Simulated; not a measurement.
Data:

```
BaTiO3
1.0
    3.98490     0.00000     0.00000
    0.00000     3.98490     0.00000
    0.00000     0.00000     3.98490
Ba Ti O
1 1 3
Direct
  0.50000   0.50000   0.50000
  0.00000   0.00000   0.00000
  0.50000   0.00000   0.00000
  0.00000   0.50000   0.00000
  0.00000   0.00000   0.50000
```

Calculation: PBEsol with spin-orbit coupling, rigid bands (plane waves, PAW). Condition of this run: hydrostatic pressure -2 GPa with spin-orbit coupling (the target of the relaxation). Cell: cell and atoms relaxed with PBEsol, then loaded as said.

### Question
Predict the electron conductivity mass (n e² τ/σ) at 300 K, by direction if it differs.

### Answer
0.70 mₑ.

### Question
Predict the hole conductivity mass (n e² τ/σ) at 300 K, by direction if it differs.

### Answer
1.91 mₑ.

### Question
And the band gap?

### Answer
1.78 eV at this level; semilocal functionals usually fall short of the measured gap.

Rigid bands, one relaxation time for all states, no polarons.

BaTiO3 under load (space group Pm-3m) is not the form stable at room temperature and pressure; it is a metastable, high-pressure, high- or low-temperature or hypothetical form.
